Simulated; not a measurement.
A geometry from early in the relaxation of Ti on the 1x1 (10-10) surface of wurtzite GaN (cut with top plane Ga + N), one in a 2x1 cell, started at the site 'bridge Ga-Ga-Ga-N-N-N (span 3.3 Å)'.

Host crystal: wurtzite GaN, with a band gap (PBE, scalar-relativistic without spin-orbit coupling).

```xyz
33
Lattice="6.4370 0.0000 0.0000 0.0000 5.2431 0.0000 0.0000 0.0000 28.5000" Properties=species:S:1:pos:R:3 pbc="T T T"
Ga     1.6092     5.3905     9.8846
Ga     4.8277     5.3905     9.8846
N      1.6092     1.9573     9.6229
N      4.8277     1.9573     9.6229
Ga     0.0000     2.5832    10.4285
Ga     3.2185     2.5832    10.4285
N      0.0000     4.5528    10.5107
N      3.2185     4.5528    10.5107
Ga     0.0000     5.2433    12.4420
Ga     3.2185     5.2433    12.4420
N      0.0000     1.9626    12.3899
N      3.2185     1.9626    12.3899
Ga     1.6092     2.5945    13.2937
Ga     4.8277     2.5945    13.2937
N      1.6092     4.5739    13.3201
N      4.8277     4.5739    13.3201
Ga     1.6170     5.2168    15.2080
Ga     4.8199     5.2168    15.2080
N      1.6158     1.9511    15.1749
N      4.8212     1.9511    15.1749
Ga     0.0000     2.6153    16.0437
Ga     3.2185     2.6123    16.0717
N      0.0000     4.5775    16.1005
N      3.2185     4.5816    16.1592
Ga     0.0000     5.2256    18.0103
Ga     3.2185     5.2030    18.1256
N      0.0000     1.9304    17.9268
N      3.2185     1.9247    17.9875
Ga     1.6065     2.6771    18.7295
Ga     4.8304     2.6771    18.7295
N      1.5615     4.5550    18.9304
N      4.8754     4.5550    18.9304
Ti     0.0000     3.8132    20.5940
```

Slab: 33 atoms, 9.3 Å thick at the start under the adsorbate (thin: gaps and levels are the slab's own); k 3x4x1, smearing 0.01 eV, dipole-corrected; one frame; symmetry of the start imposed; spin-polarised, no spin-orbit, no U, no dispersion correction.

Problem. Which of the free atoms feel forces over three tenths of the largest in PBE, and what are they? Held atoms (counted from 1): 1, 2, 3, 4, 5, 6, 7, 8, 9, 10, 11, 12, 13, 14, 15, 16.

Solution. 

```
atom  Fx (eV/Å)     Fy     Fz
----  ---------  -----  -----
Ti33       0.00   1.11  -1.16
Ga29      -0.06  -0.71   0.35
Ga30       0.06  -0.71   0.35
N31       -0.34   0.12   0.68
N32        0.34   0.12   0.68
Ga25       0.00   0.18  -0.71
N27        0.00  -0.04  -0.52
```
